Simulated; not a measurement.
# Computed paths: interstitial N in tetragonal SrTiO3, charge state -1

Consider interstitial N in tetragonal SrTiO3, charge state -1. All values below come from PBE, PAW (plane waves to 420 eV).

80-site cell at the relaxed PBE lattice, one k-point at (0.250, 0.250, 0.250), smearing 0.01 eV, spin-restricted, no finite-size correction. Static, classical nuclei. The charge state is imposed; whether it is stable for some Fermi level was not computed. Sites that were not tried may lie lower.

Barriers: single points on a 2×2×2 k-point mesh shifted by half a step at the bands' geometries.

| Route | Start site over the lowest site run (eV) | Hop (Å) | Forward barrier (eV) | Backward barrier (eV) | Neighbours of the moving O at the start | Neighbours of the moving O at the saddle | Saddle order | Forward, on the band's own sampling (eV) |
|---|---|---|---|---|---|---|---|---|
| several atoms move together, O the farthest (a rearrangement that moves the defect's centre by under 1 Å) | 0.00 | 1.15 | 0.70 | 0.70 | N at 1.43; Ti at 2.09, Ti at 2.15 Å | N at 1.41; Ti at 1.95 Å | inconclusive | 0.69 |

Paths come from nudged elastic bands with a climbing image.   A further band (several atoms move together, N the farthest, 2.68 Å) gave 1.13 eV forward on its own sampling, 1.13 eV above the lowest site run, but its barrier was flagged as in doubt, so it is not taken as a result. 1 more band(s) gave no usable saddle point.

The whole set of runs took about 13 core-hours (a rough figure).
